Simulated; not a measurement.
A structure of (CdS)1/(CdSe)5 wurtzite (11-20) superlattice on CdS off equilibrium:

```yaml
crystal:
  lattice:
    - [7.26807, 0.00000, 0.00000]
    - [0.00000, 6.82890, 0.00000]
    - [0.00000, 0.00000, 13.36587]
  atoms:
    - { symbol: Cd, position: [0.00000, 0.00000, 0.00000] }
    - { symbol: S, position: [0.00000, 0.37600, 0.00000] }
    - { symbol: Cd, position: [0.66667, 0.50000, 0.00000] }
    - { symbol: S, position: [0.66667, 0.87600, 0.00000] }
    - { symbol: Cd, position: [0.50000, 0.00000, 0.16279] }
    - { symbol: Se, position: [0.50000, 0.37600, 0.16279] }
    - { symbol: Cd, position: [0.16667, 0.50000, 0.16279] }
    - { symbol: Se, position: [0.16667, 0.87600, 0.16279] }
    - { symbol: Cd, position: [0.00000, 0.00000, 0.33140] }
    - { symbol: Se, position: [0.00000, 0.37600, 0.33140] }
    - { symbol: Cd, position: [0.66667, 0.50000, 0.33140] }
    - { symbol: Se, position: [0.66667, 0.87600, 0.33140] }
    - { symbol: Cd, position: [0.50000, 0.00000, 0.50000] }
    - { symbol: Se, position: [0.50000, 0.37600, 0.50000] }
    - { symbol: Cd, position: [0.16667, 0.50000, 0.50000] }
    - { symbol: Se, position: [0.16667, 0.87600, 0.50000] }
    - { symbol: Cd, position: [0.00000, 0.00000, 0.66860] }
    - { symbol: Se, position: [0.00000, 0.37600, 0.66860] }
    - { symbol: Cd, position: [0.66667, 0.50000, 0.66860] }
    - { symbol: Se, position: [0.66667, 0.87600, 0.66860] }
    - { symbol: Cd, position: [0.50000, 0.00000, 0.83721] }
    - { symbol: Se, position: [0.50000, 0.37600, 0.83721] }
    - { symbol: Cd, position: [0.16667, 0.50000, 0.83721] }
    - { symbol: Se, position: [0.16667, 0.87600, 0.83721] }
```

These are PBE (plane waves to 420 eV, PAW) values and carry that method's errors. Scalar-relativistic, without spin–orbit coupling. Its k-point mesh 4×4×2, Fermi–Dirac width 0.01 eV.

**Question.** What forces act on the atoms (eV/Å, in the order given), and what is the pressure?

**Answer.** 
```csv
atom,Fx,Fy,Fz
Cd1,-0.322,0.205,0.000
S2,0.126,0.102,0.000
Cd3,0.322,0.205,0.000
S4,-0.126,0.102,0.000
Cd5,0.556,-0.399,-0.219
Se6,0.428,0.245,0.227
Cd7,-0.556,-0.399,-0.219
Se8,-0.428,0.245,0.227
Cd9,0.413,-0.303,0.008
Se10,0.521,0.305,0.001
Cd11,-0.413,-0.303,0.008
Se12,-0.521,0.305,0.001
Cd13,0.417,-0.305,0.000
Se14,0.516,0.304,0.000
Cd15,-0.417,-0.305,0.000
Se16,-0.516,0.304,0.000
Cd17,0.413,-0.303,-0.008
Se18,0.521,0.305,-0.001
Cd19,-0.413,-0.303,-0.008
Se20,-0.521,0.305,-0.001
Cd21,0.556,-0.399,0.219
Se22,0.428,0.245,-0.227
Cd23,-0.556,-0.399,0.219
Se24,-0.428,0.245,-0.227
```

Pressure: 3.01 GPa.
